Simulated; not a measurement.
A 64-atom cell of Si on the Mo site in Mo3Si (Pm-3n), charge 0, off equilibrium (a step of a relaxation). Computed with PBE, PAW (plane waves to 420 eV). 4×4×4 shifted k-points, no spin polarisation. The relaxation began from host sites. No random moves were made, so the site's symmetry is held.

```
64
Lattice="9.812 0.000 0.000 0.000 9.812 0.000 0.000 0.000 9.812" Properties=species:S:1:pos:R:3 pbc="T T T"
Si     0.000     0.000     0.000
Si     2.453     2.453     2.453
Si     0.000     2.453     1.226
Mo     0.000     2.453     3.680
Mo     1.226     0.000     2.453
Mo     2.453     1.226     0.000
Mo     2.453     3.680     0.000
Mo     3.680     0.000     2.453
Si     0.000     0.000     4.906
Si     2.453     2.453     7.359
Mo     0.000     2.453     6.133
Mo     0.000     2.453     8.586
Mo     1.226     0.000     7.359
Mo     2.453     1.226     4.906
Mo     2.453     3.680     4.906
Mo     3.680     0.000     7.359
Si     0.000     4.906     0.000
Si     2.453     7.359     2.453
Mo     0.000     7.359     1.226
Mo     0.000     7.359     3.680
Mo     1.226     4.906     2.453
Mo     2.453     6.133     0.000
Mo     2.453     8.586     0.000
Mo     3.680     4.906     2.453
Si     0.000     4.906     4.906
Si     2.453     7.359     7.359
Mo     0.000     7.359     6.133
Mo     0.000     7.359     8.586
Mo     1.226     4.906     7.359
Mo     2.453     6.133     4.906
Mo     2.453     8.586     4.906
Mo     3.680     4.906     7.359
Si     4.906     0.000     0.000
Si     7.359     2.453     2.453
Mo     4.906     2.453     1.226
Mo     4.906     2.453     3.680
Mo     6.133     0.000     2.453
Mo     7.359     1.226     0.000
Mo     7.359     3.680     0.000
Mo     8.586     0.000     2.453
Si     4.906     0.000     4.906
Si     7.359     2.453     7.359
Mo     4.906     2.453     6.133
Mo     4.906     2.453     8.586
Mo     6.133     0.000     7.359
Mo     7.359     1.226     4.906
Mo     7.359     3.680     4.906
Mo     8.586     0.000     7.359
Si     4.906     4.906     0.000
Si     7.359     7.359     2.453
Mo     4.906     7.359     1.226
Mo     4.906     7.359     3.680
Mo     6.133     4.906     2.453
Mo     7.359     6.133     0.000
Mo     7.359     8.586     0.000
Mo     8.586     4.906     2.453
Si     4.906     4.906     4.906
Si     7.359     7.359     7.359
Mo     4.906     7.359     6.133
Mo     4.906     7.359     8.586
Mo     6.133     4.906     7.359
Mo     7.359     6.133     4.906
Mo     7.359     8.586     4.906
Mo     8.586     4.906     7.359
```

Question: Which atoms (counted from 1) feel the largest forces, and how much energy is released by the end of this relaxation?

Answer: 
```json
[
 {"atom": "Mo4", "Fx": "0.00", "Fy": "0.00", "Fz": "-1.48", "size (eV/Å)": "1.48"},
 {"atom": "Mo12", "Fx": "0.00", "Fy": "0.00", "Fz": "1.48", "size (eV/Å)": "1.48"},
 {"atom": "Mo19", "Fx": "0.00", "Fy": "0.00", "Fz": "0.21", "size (eV/Å)": "0.21"},
 {"atom": "Mo35", "Fx": "0.00", "Fy": "0.00", "Fz": "-0.21", "size (eV/Å)": "0.21"}
]
```
Relaxation lowers the energy by 0.13 eV.
